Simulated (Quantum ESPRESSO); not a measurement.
**Variants of one calculation on In₂O₃ (Ia-3, 40 atoms in the cell)**

```
In2O3
1.0
    5.08836     5.08836     5.08836
   -5.08836     5.08836     5.08836
   -5.08836    -5.08836     5.08836
In O
16 24
Cartesian
 -5.08836   0.34621   2.54418
  0.00000   4.74215   2.54418
 -5.08836   4.74215  -2.54418
  0.00000   0.34621   7.63254
 -0.34621   2.54418   5.08836
 -4.74215   2.54418   0.00000
 -4.74215  -2.54418   5.08836
 -0.34621   7.63254   0.00000
 -2.54418   5.08836   0.34621
 -2.54418   0.00000   4.74215
  2.54418   5.08836   4.74215
 -7.63254   0.00000   0.34621
 -2.54418   2.54418  -2.54418
 -2.54418  -2.54418   2.54418
 -2.54418   2.54418   2.54418
  2.54418   2.54418   2.54418
 -3.96902   3.88893   1.57485
 -1.11934   1.19943   3.51351
 -6.20770   3.88893   3.51351
  1.11934   1.19943   1.57485
  1.11934   6.28779   3.51351
 -6.20770  -1.19943   1.57485
 -1.11934   6.28779   1.57485
 -3.96902  -1.19943   3.51351
 -3.88893   1.57485   3.96902
 -1.19943   3.51351   1.11934
 -3.88893   3.51351   6.20770
 -1.19943   1.57485  -1.11934
 -6.28779   3.51351  -1.11934
  1.19943   1.57485   6.20770
 -6.28779   1.57485   1.11934
  1.19943   3.51351   3.96902
 -1.57485   3.96902   3.88893
 -3.51351   1.11934   1.19943
 -3.51351   6.20770   3.88893
 -1.57485  -1.11934   1.19943
 -3.51351  -1.11934   6.28779
 -1.57485   6.20770  -1.19943
 -1.57485   1.11934   6.28779
 -3.51351   3.96902  -1.19943
```

Base run A: Quantum ESPRESSO with PBEsol, GBRV 1.5 ultrasoft (PBESOL) pseudopotentials, self-consistent single point.

Its settings: ecutwfc = 40 Ry; ecutrho = 200 Ry; occupations = fixed; potentials = {In: in_pbesol_v1.4.uspp.F.UPF, O: o_pbesol_v1.2.uspp.F.UPF}; K_POINTS = automatic 2 2 2 0 0 0; nbnd = 178; conv_thr = 1e-10 Ry.

The starting cell comes from a database of computed structures (which also holds hypothetical and non-ambient phases and stackings), without a prior relaxation at this level.

Runs:
- B: pseudopotentials: {In: in_pbesol_v1.4.uspp.F.UPF, O: o_pbesol_v1.2.uspp.F.UPF} → {In: in_lda_v1.4.uspp.F.UPF, O: o_lda_v1.2.uspp.F.UPF} [LDA (PZ)]
- C: pseudopotentials: {In: in_pbesol_v1.4.uspp.F.UPF, O: o_pbesol_v1.2.uspp.F.UPF} → {In: in_pbe_v1.4.uspp.F.UPF, O: o_pbe_v1.2.uspp.F.UPF}; input_dft: default → rpbe [RPBE]

```json
[
 {"run": "A", "pressure (GPa)": "-2.53", "largest force (eV/Å)": "0.047", "gap on the mesh (eV)": "1.018"},
 {"run": "B", "pressure (GPa)": "-7.31", "largest force (eV/Å)": "0.116", "gap on the mesh (eV)": "0.986"},
 {"run": "C", "pressure (GPa)": "7.06", "largest force (eV/Å)": "0.088", "gap on the mesh (eV)": "1.268"}
]
```

Run C against A: The pressure goes from -2.53 to 7.06 GPa, the largest force goes from 0.047 to 0.088 eV/Å and the gap on the mesh goes from 1.018 to 1.268 eV.

Run B against A: The pressure goes from -2.53 to -7.31 GPa, the largest force goes from 0.047 to 0.116 eV/Å and the gap on the mesh goes from 1.018 to 0.986 eV.
